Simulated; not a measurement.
# What isotropic strain −3.00 % does to BaAg2GeS4

Take BaAg2GeS4 (space group I-42m, No. 121; a = 6.846 Å, c = 8.279 Å) as the base.

Now apply this change: every lattice vector is shortened by 3.00 %, atoms relaxed at fixed cell.

Calculations: plane-wave PAW DFT at the PBE level (unnamed code 420 eV), no SOC. k-mesh 7×7×7 (Γ-centred); smearing 0.05 eV (Fermi–Dirac).

- Volume per atom: 22.13 Å³ (base 24.25 Å³)
- Space group: I-42m (No. 121) (base I-42m (No. 121))
- Shortest interatomic distance: 221.0 pm (base 224.5 pm)
- Energy relative to the base (free energy F): +34 meV/atom
- Pressure (mean of the normal stresses, compression positive): 5.65 GPa (base 0.00 GPa)
- Band gap: 0.72 eV (base 0.55 eV)
- Gap character: indirect, M → Γ (base indirect, M → Γ)
- Smallest direct gap: 1.04 eV (base 1.22 eV)
- Mean gap deformation potential ΔEg/Δln V: -1.8 eV
- Width of the top valence band: 1.37 eV (base 1.29 eV)
- Electron mass: 0.28 mₑ along c, 0.19 mₑ across (at Γ) (base 0.27 mₑ along c, 0.18 mₑ across (at Γ))

Masses are band curvatures over ±0.01 Å⁻¹ around the edge. Whether these cells are dynamically stable was not tested.
